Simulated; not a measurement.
```yaml
crystal:
  lattice:
    - [6.34496, -0.00008, -0.00034]
    - [-0.00014, 10.98786, -0.00004]
    - [-0.00055, -0.00004, 10.27770]
  atoms:
    - { symbol: Ga, position: [0.99888, 0.16654, 0.99881] }
    - { symbol: Al, position: [0.99993, 0.16664, 0.50053] }
    - { symbol: Ga, position: [0.50124, 0.16525, 0.99985] }
    - { symbol: Ga, position: [0.49994, 0.16604, 0.49997] }
    - { symbol: Ga, position: [0.24860, 0.41916, 0.99872] }
    - { symbol: Al, position: [0.24931, 0.41833, 0.50038] }
    - { symbol: Al, position: [0.99996, 0.66742, 0.99621] }
    - { symbol: Ga, position: [0.00070, 0.66654, 0.50173] }
    - { symbol: Ga, position: [0.75150, 0.41863, 0.99759] }
    - { symbol: Al, position: [0.75083, 0.41751, 0.50153] }
    - { symbol: Al, position: [0.49993, 0.66658, 0.99771] }
    - { symbol: Al, position: [0.49925, 0.66596, 0.50010] }
    - { symbol: Ga, position: [0.24942, 0.91461, 0.99972] }
    - { symbol: Al, position: [0.24945, 0.91637, 0.49912] }
    - { symbol: Al, position: [0.75080, 0.91507, 0.99668] }
    - { symbol: Al, position: [0.75053, 0.91607, 0.50150] }
    - { symbol: Al, position: [0.24922, 0.08312, 0.25200] }
    - { symbol: Ga, position: [0.24749, 0.08273, 0.74773] }
    - { symbol: Ga, position: [0.75097, 0.08195, 0.25093] }
    - { symbol: Al, position: [0.75233, 0.08255, 0.74833] }
    - { symbol: Ga, position: [0.49879, 0.33399, 0.25201] }
    - { symbol: Ga, position: [0.50016, 0.33499, 0.74748] }
    - { symbol: Al, position: [0.25001, 0.58441, 0.24919] }
    - { symbol: Al, position: [0.24953, 0.58381, 0.74899] }
    - { symbol: Ga, position: [0.00136, 0.33345, 0.25311] }
    - { symbol: Al, position: [0.99967, 0.33439, 0.74565] }
    - { symbol: Ga, position: [0.75010, 0.58420, 0.24937] }
    - { symbol: Al, position: [0.75023, 0.58383, 0.74900] }
    - { symbol: Ga, position: [0.50014, 0.83259, 0.25070] }
    - { symbol: Ga, position: [0.50075, 0.83199, 0.74833] }
    - { symbol: Ga, position: [0.99994, 0.83265, 0.24961] }
    - { symbol: Al, position: [0.99921, 0.83272, 0.74918] }
    - { symbol: N, position: [0.00588, 0.16530, 0.19067] }
    - { symbol: N, position: [0.99369, 0.16941, 0.68652] }
    - { symbol: N, position: [0.49439, 0.16469, 0.19233] }
    - { symbol: N, position: [0.50561, 0.16432, 0.69061] }
    - { symbol: N, position: [0.24923, 0.42121, 0.19050] }
    - { symbol: N, position: [0.24380, 0.41992, 0.68659] }
    - { symbol: N, position: [0.00611, 0.66473, 0.18388] }
    - { symbol: N, position: [0.99990, 0.66686, 0.69417] }
    - { symbol: N, position: [0.75091, 0.41595, 0.18861] }
    - { symbol: N, position: [0.75609, 0.42018, 0.68735] }
    - { symbol: N, position: [0.49393, 0.66466, 0.18453] }
    - { symbol: N, position: [0.49984, 0.66145, 0.68644] }
    - { symbol: N, position: [0.25018, 0.92063, 0.19136] }
    - { symbol: N, position: [0.24390, 0.91343, 0.68508] }
    - { symbol: N, position: [0.74992, 0.91562, 0.18261] }
    - { symbol: N, position: [0.75641, 0.91797, 0.68745] }
    - { symbol: N, position: [0.24368, 0.08138, 0.43855] }
    - { symbol: N, position: [0.24963, 0.08208, 0.93770] }
    - { symbol: N, position: [0.75612, 0.08054, 0.44247] }
    - { symbol: N, position: [0.75047, 0.07825, 0.93464] }
    - { symbol: N, position: [0.50008, 0.33765, 0.44439] }
    - { symbol: N, position: [0.49969, 0.33369, 0.93841] }
    - { symbol: N, position: [0.25517, 0.58233, 0.43628] }
    - { symbol: N, position: [0.25039, 0.58869, 0.93530] }
    - { symbol: N, position: [0.00002, 0.33360, 0.44571] }
    - { symbol: N, position: [0.00040, 0.33361, 0.93167] }
    - { symbol: N, position: [0.74495, 0.58199, 0.44168] }
    - { symbol: N, position: [0.74951, 0.58825, 0.93603] }
    - { symbol: N, position: [0.50078, 0.83292, 0.44473] }
    - { symbol: N, position: [0.50537, 0.83089, 0.94054] }
    - { symbol: N, position: [0.99912, 0.83634, 0.44161] }
    - { symbol: N, position: [0.99464, 0.83138, 0.93583] }
```

The mixing enthalpy is taken against the end members in the wurtzite type, relaxed in the same cell and mesh.

Calculation: PBE (plane waves to 420 eV, PAW). Spin–orbit coupling is left out; PBE gaps are too small against experiment. Its k-point mesh 3×2×2, Fermi–Dirac width 0.01 eV.

Q: Give the composition and order of this alloy cell, and its volume, bond lengths, mixing enthalpy and gap.

A: A 64-atom cell of (Al,Ga)N started in the wurtzite structure, site fractions Al 0.500, Ga 0.500, short-range order 0.00 among the nearest mixed sites of the first mixed sublattice (0 is random, a negative value favours unlike neighbours), space group P1 at the end.
The volume per atom comes out as 11.20 Å³. The Ga–N bonds (within 1.22 times the sum of covalent radii) is 1.965 Å on average, from 1.946 to 1.994 (64) and the Al–N bonds (within 1.22 times the sum of covalent radii) is 1.911 Å on average, from 1.891 to 1.929 (64). The mixing enthalpy per site of the mixed sublattice is 11 meV. The departure of the mean lattice parameter from Vegard's line comes out as under 0.15 %, inside the noise of the relaxations and the PBE gap over the mesh and listed points off it is 2.76 eV. The gap bowing from this cell (PBE) is 0.4 eV.
